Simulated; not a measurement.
Take BAs in the zinc blende structure (space group F-43m, No. 216) as the base.

```
BAs
1.0
    0.00000     2.40463     2.40463
    2.40463     0.00000     2.40463
    2.40463     2.40463     0.00000
B As
1 1
Cartesian
  0.00000   0.00000   0.00000
  1.20232   1.20232   1.20232
```

Cartesian axes are those of the cell as printed.

Method: PBE (PAW; 420 eV plane waves; spin-orbit coupling left out).

Strains are applied to the cell and any free atomic positions relax; under biaxial strain the out-of-plane vector relaxes too.

One change was made to it. Results:

```tsv
quantity	base	after
valence-band top at Γ (three highest levels, from the VBM)	0.00, 0.00, 0.00 eV	0.00, 0.00, -0.13 eV
band gap	1.21 eV	1.13 eV
```

Question: Name the change that was made.
A) biaxial strain −2.08 %, plane normal [111], relaxed out of plane
B) biaxial strain +0.83 %, plane normal [111], relaxed out of plane
C) biaxial strain −1.25 %, plane normal [111], relaxed out of plane
D) biaxial strain −2.50 %, plane normal [111], relaxed out of plane

Answer: C, biaxial strain −1.25 %, plane normal [111], relaxed out of plane. For comparison, the band gap in the other runs: biaxial strain −2.50 %, plane normal [111], relaxed out of plane gives 1.02 eV; biaxial strain −2.08 %, plane normal [111], relaxed out of plane gives 1.06 eV; biaxial strain +0.83 %, plane normal [111], relaxed out of plane gives 1.17 eV.

Stability against distortions was not tested.
